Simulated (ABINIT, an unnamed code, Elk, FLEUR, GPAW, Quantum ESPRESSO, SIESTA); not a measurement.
**One structure in several programs: NbN (Fm-3m, 2 atoms in the cell)**

Self-consistent single point, at a second geometry (lattice scaled by 0.98). First geometry:

```yaml
crystal:
  lattice:
    - [0.00000, 2.21132, 2.21132]
    - [2.21132, 0.00000, 2.21132]
    - [2.21132, 2.21132, 0.00000]
  atoms:
    - { symbol: Nb, position: [0.50000, 0.50000, 0.50000] }
    - { symbol: N, position: [0.00000, 0.00000, 0.00000] }
```

Shared settings, as the unnamed code writes them: kpoints.mp_grid.grid = 17 17 17; scf.occupations.method = fermi_dirac; scf.occupations.width = 0.1 eV. Potentials and cutoffs stand in the table.

```tsv
code	model	ΔF from the first geometry (meV/atom)	cutoff
SIESTA	GGA PBE, numerical atomic orbitals DZP, PseudoDojo PBE standard norm-conserving potentials (rewritten from UPF to PSML)	62.1	grid 400 Ry
unnamed code	PBE, PAW files	39.2	default
FLEUR	PBE, all-electron FLAPW (FLEUR), scalar-relativistic valence	39.2	Kmax 4.3 1/bohr
Elk	PBE, all-electron FP-LAPW, Elk's shipped species files, APW+lo basis with extra local orbitals	40.5	rgkmax 7.5
Quantum ESPRESSO	PBE, SSSP 1.1.2 efficiency (PBE) pseudopotentials	41.1	50 Ry
GPAW	PBE, GPAW PAW datasets PBE (gpaw-data 1.0.1)	30.1	900 eV
ABINIT	PBE, norm-conserving pseudopotentials (PseudoDojo nc-sr-05 PBE standard)	40.7	84 Ry
```

For Quantum ESPRESSO (by 0.5 GPa) the energy change implies a higher mean pressure, against the two pressures, than for the other programs: a sign of finite-basis (Pulay) stress.

On the unnamed code's run: spin polarisation is off.

The spread over the programs that give each value: ΔF from the first geometry within 32.0 meV/atom.

SIESTA uses small atom-centred bases, whose incompleteness enters pressures, forces and empty levels differently from a plane-wave cutoff. FLEUR and Elk treat all electrons, but the usual bases taken here (sphere radii, linearisation, local orbitals, empty states) were not tested for convergence, so the values are no reference for the others. In the pressure, SIESTA (by 6.62) lies more than 1 GPa from the median of the plane-wave programs.

The starting cell comes from a database of computed structures (which also holds hypothetical and non-ambient phases and stackings), without a prior relaxation at this level. Its lattice was rescaled by a random factor within 2.5 % of one. For this run, on top of that: lattice scaled by 0.98.

Keys are those of the unnamed code.
